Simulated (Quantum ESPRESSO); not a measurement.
Output of a Quantum ESPRESSO run (abridged):

```
     Message from routine setup:
     using ibrav=0 with symmetry is DISCOURAGED, use correct ibrav instead
     G-vector sticks info
     --------------------
     sticks:   dense  smooth     PW     G-vecs:    dense   smooth      PW
     Sum        1429    1159    349                59821    42921    7121

     bravais-lattice index     =            0
     lattice parameter (alat)  =      10.2441  a.u.
     unit-cell volume          =    1254.3969 (a.u.)^3
     number of atoms/cell      =           14
     number of atomic types    =            3
     number of electrons       =        92.00
     number of Kohn-Sham states=           55
     kinetic-energy cutoff     =      40.0000  Ry
     charge density cutoff     =     200.0000  Ry
     scf convergence threshold =      1.0E-10
     mixing beta               =       0.5000
     number of iterations used =            8  plain     mixing
     Exchange-correlation= SLA  PZ   NOGX NOGC
                           (   1   1   0   0   0   0   0)

     crystal axes: (cart. coord. in units of alat)
               a(1) = (   0.498037  -0.867156   0.000000 )
               a(2) = (   0.498037   0.867156   0.000000 )
               a(3) = (  -0.080433   0.000000   1.350896 )

     reciprocal axes: (cart. coord. in units 2 pi/alat)
               b(1) = (  1.003942 -0.576598  0.059775 )
               b(2) = (  1.003942  0.576598  0.059775 )
               b(3) = ( -0.000000  0.000000  0.740249 )

     ./mg_lda_v1.4.uspp.F.UPF
     Pseudo is Ultrasoft, Zval = 10.0
     Using radial grid of  821 points,  7 beta functions with:
     Q(r) pseudized with  8 coefficients,  rinner =    1.200   1.200   1.200
                                                       1.200   1.200

     ./si_lda_v1.uspp.F.UPF
     Pseudo is Ultrasoft + core correction, Zval =  4.0
     Using radial grid of  899 points,  6 beta functions with:
   [... lines left out ...]
         7        O      tau(   7) = (   0.7379702  -0.4326588   0.0088754  )
         8        O      tau(   8) = (   0.7379702   0.4326588   0.0088754  )
         9        O      tau(   9) = (   0.4083180   0.5787919   0.9579612  )
        10        O      tau(  10) = (   0.4083180  -0.5787919   0.9579612  )
        11        O      tau(  11) = (   0.4082858   0.0000000   0.8843914  )
        12        O      tau(  12) = (   0.7097136   0.0000000   0.5729557  )
        13        O      tau(  13) = (   0.2554154  -0.2669800   0.5729422  )
        14        O      tau(  14) = (   0.2554154   0.2669800   0.5729422  )

     number of k points=    17  Fermi-Dirac smearing, width (Ry)=  0.0073
                       cart. coord. in units 2pi/alat
        k(    1) = (   0.0000000   0.0000000   0.0000000), wk =   0.0416667
        k(    2) = (   0.0000000   0.0000000   0.2467497), wk =   0.0833333
        k(    3) = (   0.2509856   0.1441494   0.0149438), wk =   0.1666667
   [... 14 lines left out ...]

     Dense  grid:    59821 G-vectors     FFT dimensions: (  48,  48,  64)

     Smooth grid:    42921 G-vectors     FFT dimensions: (  45,  45,  60)

     Initial potential from superposition of free atoms

     starting charge      91.0982, renormalised to      92.0000
     Self-consistent Calculation

     iteration #  1     ecut=    40.00 Ry     beta= 0.50
     Davidson diagonalization with overlap
     ethr =  1.00E-02,  avg # of iterations =  6.0

     total energy              =    -684.60440467 Ry
     estimated scf accuracy    <       2.79781725 Ry

     iteration #  2     ecut=    40.00 Ry     beta= 0.50
     Davidson diagonalization with overlap
     ethr =  3.04E-03,  avg # of iterations =  3.0

     total energy              =    -685.18827069 Ry
     estimated scf accuracy    <       4.70540841 Ry

     iteration #  3     ecut=    40.00 Ry     beta= 0.50
     Davidson diagonalization with overlap
     ethr =  3.04E-03,  avg # of iterations =  2.0

     total energy              =    -685.32285911 Ry
     estimated scf accuracy    <       4.23112560 Ry

   [... 12 blocks of this kind left out ...]

     iteration # 16     ecut=    40.00 Ry     beta= 0.50
     Davidson diagonalization with overlap
     ethr =  2.01E-12,  avg # of iterations =  2.0

     total energy              =    -685.70867808 Ry
     estimated scf accuracy    <          2.7E-10 Ry

     iteration # 17     ecut=    40.00 Ry     beta= 0.50
     Davidson diagonalization with overlap
     ethr =  2.89E-13,  avg # of iterations =  2.0
     End of self-consistent calculation

          k = 0.0000 0.0000 0.0000 (  5349 PWs)   bands (ev):

   -69.2061 -69.1703 -69.1673 -36.6775 -36.6733 -36.6506 -36.6481 -36.6364
   -36.6245 -36.6224 -36.6056 -36.6034 -17.0526 -15.3688 -15.3419 -15.1432
   -14.9025 -14.4367 -13.1606 -13.1544 -13.1432  -7.2152  -3.5881  -3.5851
    -3.2980  -2.1476  -1.6329  -1.6054  -1.2103  -1.2076  -0.9633  -0.6691
    -0.2535  -0.2292   0.2077   0.2512   0.6675   0.6734   0.7367   1.0122
     1.0892   1.1469   1.5948   1.8500   1.8809   1.9386   1.9887   2.0036
     7.1388   9.3724  10.2110  10.5565  11.1551  11.1673  11.4820

          k = 0.0000 0.0000 0.2467 (  5386 PWs)   bands (ev):

   -69.2061 -69.1703 -69.1673 -36.6775 -36.6733 -36.6506 -36.6481 -36.6364
   -36.6245 -36.6224 -36.6056 -36.6034 -17.0500 -15.3687 -15.3420 -15.1581
   -14.9025 -14.4267 -13.1563 -13.1538 -13.1434  -7.2173  -3.5888  -3.5875
    -3.3490  -2.1297  -1.6268  -1.6263  -1.1920  -1.1848  -1.0577  -0.3496
    -0.2639  -0.2185   0.2578   0.3198   0.6216   0.6296   0.7116   0.9679
     0.9685   0.9996   1.5953   1.8431   1.9007   1.9010   2.0124   2.0159
     7.5001   9.1298   9.8651  10.5097  11.1428  11.1775  11.7163

   [... 15 blocks of this kind left out ...]

     the Fermi energy is     1.9311 ev

!    total energy              =    -685.70867808 Ry
     estimated scf accuracy    <          4.8E-11 Ry
     smearing contrib. (-TS)   =      -0.03657901 Ry
     internal energy E=F+TS    =    -685.67209907 Ry

     The total energy is F=E-TS. E is the sum of the following terms:
     one-electron contribution =    -599.85058289 Ry
     hartree contribution      =     326.69324312 Ry
     xc contribution           =    -122.86509808 Ry
     ewald contribution        =    -289.64966123 Ry

     convergence has been achieved in  17 iterations

     Forces acting on atoms (cartesian axes, Ry/au):

     atom    1 type  1   force =    -0.00236317    0.00000000   -0.01030928
     atom    2 type  1   force =     0.00012385   -0.00080145   -0.01204259
     atom    3 type  1   force =     0.00012385    0.00080145   -0.01204259
     atom    4 type  2   force =     0.00186124    0.00445899   -0.00349213
     atom    5 type  2   force =     0.00186124   -0.00445899   -0.00349213
     atom    6 type  3   force =    -0.00094353    0.00000000   -0.01507600
     atom    7 type  3   force =    -0.00172266   -0.00097305   -0.01437216
     atom    8 type  3   force =    -0.00172266    0.00097305   -0.01437216
     atom    9 type  3   force =     0.00073382   -0.00044387    0.01666753
     atom   10 type  3   force =     0.00073382    0.00044387    0.01666753
     atom   11 type  3   force =     0.00320632    0.00000000   -0.02438873
     atom   12 type  3   force =     0.00216841    0.00000000    0.02853636
     atom   13 type  3   force =    -0.00203025   -0.00232534    0.02385817
     atom   14 type  3   force =    -0.00203025    0.00232534    0.02385817

     Total force =     0.065285     Total SCF correction =     0.000010

          total   stress  (Ry/bohr**3)                   (kbar)     P=      -71.73
  -0.00049467   0.00000000   0.00000647          -72.77        0.00        0.95
   0.00000000  -0.00051726   0.00000000            0.00      -76.09        0.00
   0.00000647   0.00000000  -0.00045089            0.95        0.00      -66.33

   JOB DONE.
```

Q: What input produced this log?

A: Other spellings and defaults could give the same log, and not every line can be read from it. The input that was run (DFT, LDA (PZ), plane waves, GBRV 1.5 ultrasoft (LDA) pseudopotentials):

```fortran
&control
  calculation = 'scf'
  prefix = 'mg3si2o9'
  outdir = './tmp/'
  pseudo_dir = './'
  tprnfor = .true.
  tstress = .true.
/
&system
  ibrav = 0
  nat = 14
  ntyp = 3
  ecutwfc = 40
  ecutrho = 200
  occupations = 'smearing'
  smearing = 'fermi-dirac'
  degauss = 0.0073499
/
&electrons
  conv_thr = 1.0d-10
  mixing_beta = 0.5
/
ATOMIC_SPECIES
Mg    24.3050  mg_lda_v1.4.uspp.F.UPF
Si    28.0850  si_lda_v1.uspp.F.UPF
O     15.9990  o_lda_v1.2.uspp.F.UPF
ATOMIC_POSITIONS crystal
Mg    0.0984800000    0.0984800000    0.5465900000
Mg    0.8099700000    0.4537900000    0.5496000000
Mg    0.4537900000    0.8099700000    0.5496000000
Si    0.1523800000    0.8193800000    0.9347700000
Si    0.8193800000    0.1523800000    0.9347700000
O     0.9929200000    0.9929200000    0.0062200000
O     0.9908800000    0.4919400000    0.0065700000
O     0.4919400000    0.9908800000    0.0065700000
O     0.1334600000    0.8009200000    0.7091300000
O     0.8009200000    0.1334600000    0.7091300000
O     0.4627600000    0.4627600000    0.6546700000
O     0.7467600000    0.7467600000    0.4241300000
O     0.4446100000    0.1367300000    0.4241200000
O     0.1367300000    0.4446100000    0.4241200000
K_POINTS automatic
4 4 3  0 0 0
CELL_PARAMETERS bohr
   5.1019487317    -8.8832529125     0.0000000000
   5.1019487317     8.8832529125     0.0000000000
  -0.8239659438     0.0000000000    13.8387497593
```

The starting cell comes from a database of computed structures (which also holds hypothetical and non-ambient phases and stackings), without a prior relaxation at this level. With a pressure of about -7 GPa the cell is away from its equilibrium volume at this level. The cell is hypothetical: it has the layers of serpentine, Mg3Si2O5(OH)4, without the hydrogen, so the oxygen 2p bands are not full. That is why the run gives no clean gap. It was run without spin polarisation, so moments on oxygen, which could lower the energy and open a gap, were not tried.
